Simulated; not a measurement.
## Cu(Sc,Y)O2: Cu₂ScYO₄

A 16-atom cell of Cu(Sc,Y)O2 started in the delafossite structure, site fractions Sc 0.500, Y 0.500, short-range order -0.33 in the first shell of the mixed sites (0 is random, a negative value favours unlike neighbours), space group C2/m at the end, an ordered arrangement that its symmetry holds.

Levels used, each named beside its values: PBE (plane waves to 420 eV, PAW); HSE06 (plane waves to 420 eV, PAW). Geometries and values that name no level are of the first. Scalar-relativistic, without spin–orbit coupling; PBE gaps are too small against experiment. Its k-point mesh 5×4×4, Fermi–Dirac width 0.01 eV. HSE06 ran on meshes of its own (3×3×3); its edges and gaps are taken over the mesh and over extra points off it, mostly where PBE has its edges.

| Item | Result |
|---|---|
| volume per atom | 14.31 Å³ |
| O–Y bonds | 2.273 Å on average, from 2.263 to 2.293 (12) |
| Cu–Y bonds | 3.534 Å on average, from 3.525 to 3.552 (12) |
| Cu–Sc bonds | 3.403 Å on average, from 3.373 to 3.418 (12) |
| O–Sc bonds | 2.159 Å on average, from 2.126 to 2.175 (12) |
| PBE gap over the mesh and listed points off it | 2.44 eV |
| HSE06 gap (3×3×3 mesh) | 3.73 eV |

```yaml
crystal:
  lattice:
    - [3.40212, 5.89660, -0.01061]
    - [3.40213, -5.89661, 0.01058]
    - [-1.70103, -0.97247, -5.70680]
  atoms:
    - { symbol: Y, position: [0.50000, 0.25000, 0.50000] }
    - { symbol: Sc, position: [0.50000, 0.75000, 0.50000] }
    - { symbol: Sc, position: [0.00000, 0.25000, 0.50000] }
    - { symbol: Y, position: [0.00000, 0.75000, 0.50000] }
    - { symbol: Cu, position: [0.01459, 0.48597, 0.00111] }
    - { symbol: Cu, position: [0.98541, 0.01403, 0.99889] }
    - { symbol: Cu, position: [0.48541, 0.51403, 0.99889] }
    - { symbol: Cu, position: [0.51459, 0.98597, 0.00111] }
    - { symbol: O, position: [0.09851, 0.06178, 0.32057] }
    - { symbol: O, position: [0.11496, 0.54580, 0.32151] }
    - { symbol: O, position: [0.61496, 0.04580, 0.32151] }
    - { symbol: O, position: [0.59851, 0.56178, 0.32057] }
    - { symbol: O, position: [0.90149, 0.43822, 0.67943] }
    - { symbol: O, position: [0.88504, 0.95420, 0.67849] }
    - { symbol: O, position: [0.38504, 0.45420, 0.67849] }
    - { symbol: O, position: [0.40149, 0.93822, 0.67943] }
```
